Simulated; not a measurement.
Take BeTe in the zinc blende structure (space group F-43m, No. 216; a = 5.664 Å) as the base. Axes: x, y, z lie along the cube axes.

Method: PBE, spin-orbit coupling left out.

Strains are applied to the cell and any free atomic positions relax.

One change was made to it. Results:

The energy is nearly the same; the band gap falls by 0.024 eV to 2.00 eV; the valence-band top at Γ (three highest levels, from the VBM) becomes 0.00, -0.02, -0.04 eV (base: 0.00, 0.00, 0.00 eV).

Problem. What was done to the base?
(A) tensor shear ε_xy = +1.14 %
(B) tensor shear ε_xy = +0.29 %
(C) tensor shear ε_xy = +0.86 %
(D) tensor shear ε_xy = +1.71 %
(E) tensor shear ε_xy = +1.43 %

Solution. B, tensor shear ε_xy = +0.29 %. For comparison, the band gap in the other runs: tensor shear ε_xy = +1.71 % gives 1.83 eV; tensor shear ε_xy = +1.14 % gives 1.91 eV; tensor shear ε_xy = +1.43 % gives 1.87 eV; tensor shear ε_xy = +0.86 % gives 1.94 eV.

With Te present, leaving out spin-orbit coupling can change the band edges. No phonon test of stability was made.
